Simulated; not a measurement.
# Parameter sweep on a sheet of CdI2 (3 atoms in the cell)

```yaml
crystal:
  lattice:
    - [4.26968, 0.00000, 0.00000]
    - [-2.13484, 3.69765, 0.00000]
    - [0.00000, 0.00000, 17.44736]
  atoms:
    - { symbol: Cd, position: [0.00000, 0.00000, 0.50000] }
    - { symbol: I, position: [0.33333, 0.66667, 0.59879] }
    - { symbol: I, position: [0.66667, 0.33333, 0.40121] }
```

Base run A: LDA (PW92), default PAW files made with PBE, self-consistent single point.

Its settings: kpoints.mp_grid.grid = 6 6 1; hamiltonian.xc = lda; hamiltonian.pseudopotentials = {kind: paw} (the program's default PAW files); scf.occupations.method = cold; scf.occupations.width = 0.1 eV.

The starting cell was generated: these elements placed on a structure prototype, without a prior relaxation; it need not be a known phase or ordering of this composition. Its lattice was rescaled in the plane by a random factor within 2.5 % of one. Spin-orbit coupling is off.

ΔF is the free energy per atom less that of run A. 

Run A gave: largest force (eV/Å) 0.409; gap on the mesh (eV) 2.310; iterations 7.

Runs:
- B: scf.algorithm: default → direct_min
- C: scf.eigensolver.kind: default (the program chose band_cg) → davidson
- D: basis.precision: default → f64
- E: scf.self_checks: default → high

Problem. Which runs reach the base run's state, and which is quickest in iterations?

Solution. Runs B, C, D, E reached the same state as A (within 1 meV/atom). None is the single quickest: A, C, D and E tie at 7 iterations, and B took 8. An iteration of direct minimisation (B) is a different step from one of the default algorithm, so these counts don't rank their cost.

```json
[
 {"run": "A", "ΔF (meV/atom)": "0.00", "largest force (eV/Å)": "0.409", "gap on the mesh (eV)": "2.310", "iterations": "7"},
 {"run": "B", "ΔF (meV/atom)": "0.00", "largest force (eV/Å)": "0.409", "gap on the mesh (eV)": "2.310", "iterations": "8"},
 {"run": "C", "ΔF (meV/atom)": "0.00", "largest force (eV/Å)": "0.409", "gap on the mesh (eV)": "2.310", "iterations": "7"},
 {"run": "D", "ΔF (meV/atom)": "0.00", "largest force (eV/Å)": "0.409", "gap on the mesh (eV)": "2.310", "iterations": "7"},
 {"run": "E", "ΔF (meV/atom)": "0.00", "largest force (eV/Å)": "0.409", "gap on the mesh (eV)": "2.310", "iterations": "7"}
]
```

Keys are those of the program.
